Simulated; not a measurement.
A structure of tetragonal HfO2 (1 1 0) on alpha cristobalite (0 0 1), 1 Ti on Hf sites at each interface, 2 anions of the cut taken off so that formal charges cancel (film strained to the substrate, faces as cut) off equilibrium:

```
CELL_PARAMETERS angstrom
      5.07726    -0.00572     0.25408
     -0.00237     5.08071     0.19922
      3.84600    -1.49979    25.01687
ATOMIC_POSITIONS crystal
  Si 0.15188 0.31948 0.16105
  Si 0.89264 0.88450 0.01743
  Si 0.72580 0.39089 0.08845
  Si 0.15544 0.82588 0.23412
  O  0.10928 0.53521 0.21004
  O  0.40762 0.39508 0.11446
  O  0.81788 0.68407 0.06776
  O  0.88741 0.30376 0.13428
  O  0.19111 0.03321 0.18531
  O  0.78099 0.17851 0.03766
  Si 0.84914 0.33676 0.45069
  Si 0.58154 0.90512 0.30657
  Si 0.42139 0.41186 0.37890
  Si 0.86136 0.84529 0.52241
  O  0.89987 0.54898 0.49639
  O  0.10187 0.36107 0.40015
  O  0.48595 0.70589 0.35589
  O  0.57358 0.38462 0.42907
  O  0.90365 0.89239 0.28300
  O  0.81446 0.04438 0.47604
  O  0.42990 0.83094 0.25764
  O  0.51804 0.20341 0.32941
  Ti 0.62998 0.50955 0.62860
  Hf 0.25199 0.02255 0.61221
  O  0.11806 0.93757 0.54665
  O  0.61381 0.82067 0.57569
  O  0.48175 0.33525 0.58119
  Hf 0.06509 0.54586 0.71660
  Hf 0.64791 0.03186 0.71007
  O  0.39100 0.77339 0.67250
  O  0.36735 0.27482 0.68006
  O  0.90642 0.77420 0.65721
  O  0.90459 0.27867 0.64842
  Hf 0.54269 0.61253 0.81724
  Hf 0.06887 0.08055 0.83052
  O  0.91018 0.90025 0.75806
  O  0.67529 0.41035 0.74601
  O  0.38978 0.90344 0.77889
  O  0.09029 0.42824 0.79288
  Ti 0.07466 0.52726 0.92888
  Hf 0.49309 0.03513 0.92819
  O  0.24362 0.80294 0.88266
  O  0.37656 0.29271 0.86357
  O  0.74601 0.83814 0.86092
  O  0.84987 0.27538 0.90571
  O  0.75676 0.78280 0.96637
  O  0.20797 0.86108 0.98864
  O  0.28038 0.35979 0.96442
```

These are PBE (plane waves to 420 eV, PAW) values and carry that method's errors. No spin–orbit coupling; the runs are not spin-polarised. Its k-point mesh 5×5×1, Fermi–Dirac width 0.05 eV.

Question: What forces act on the atoms (eV/Å, in the order given), and what is the pressure?

Answer: 
| atom | Fx | Fy | Fz |
|---|---|---|---|
| Si1 | 0.013 | -0.007 | 0.085 |
| Si2 | 0.065 | -0.025 | 0.090 |
| Si3 | 0.027 | 0.014 | 0.083 |
| Si4 | -0.009 | 0.010 | 0.052 |
| O5 | 0.029 | -0.029 | -0.041 |
| O6 | -0.010 | -0.026 | -0.072 |
| O7 | -0.031 | -0.030 | -0.073 |
| O8 | -0.003 | 0.053 | -0.022 |
| O9 | -0.044 | -0.021 | -0.030 |
| O10 | -0.009 | 0.000 | -0.047 |
| Si11 | -0.021 | 0.048 | 0.074 |
| Si12 | 0.010 | -0.002 | 0.055 |
| Si13 | -0.012 | -0.037 | 0.071 |
| Si14 | 0.022 | -0.002 | 0.005 |
| O15 | 0.008 | 0.027 | -0.003 |
| O16 | 0.019 | -0.036 | -0.055 |
| O17 | -0.075 | 0.027 | -0.013 |
| O18 | -0.010 | 0.039 | -0.071 |
| O19 | 0.017 | -0.053 | -0.001 |
| O20 | 0.027 | 0.013 | -0.027 |
| O21 | -0.017 | 0.048 | -0.047 |
| O22 | 0.075 | 0.000 | -0.070 |
| Ti23 | 0.048 | 0.019 | -0.107 |
| Hf24 | 0.018 | 0.042 | -0.156 |
| O25 | -0.001 | -0.062 | 0.027 |
| O26 | -0.008 | 0.008 | 0.115 |
| O27 | -0.015 | -0.047 | 0.024 |
| Hf28 | -0.029 | 0.046 | -0.410 |
| Hf29 | 0.139 | 0.073 | -0.376 |
| O30 | -0.081 | -0.032 | 0.030 |
| O31 | -0.078 | 0.001 | 0.188 |
| O32 | -0.002 | 0.052 | 0.186 |
| O33 | 0.014 | 0.033 | 0.086 |
| Hf34 | 0.026 | -0.236 | 0.280 |
| Hf35 | -0.147 | -0.293 | 0.001 |
| O36 | 0.058 | 0.010 | -0.007 |
| O37 | 0.090 | -0.048 | 0.217 |
| O38 | -0.188 | 0.074 | 0.038 |
| O39 | -0.037 | 0.151 | -0.093 |
| Ti40 | -0.204 | 0.027 | -0.066 |
| Hf41 | -0.053 | -0.072 | -0.012 |
| O42 | 0.069 | -0.067 | 0.076 |
| O43 | 0.163 | 0.177 | -0.075 |
| O44 | 0.014 | 0.022 | 0.046 |
| O45 | 0.057 | 0.094 | 0.105 |
| O46 | 0.010 | -0.065 | -0.008 |
| O47 | 0.045 | 0.107 | -0.028 |
| O48 | 0.026 | -0.025 | -0.024 |

Pressure: 0.65 GPa.
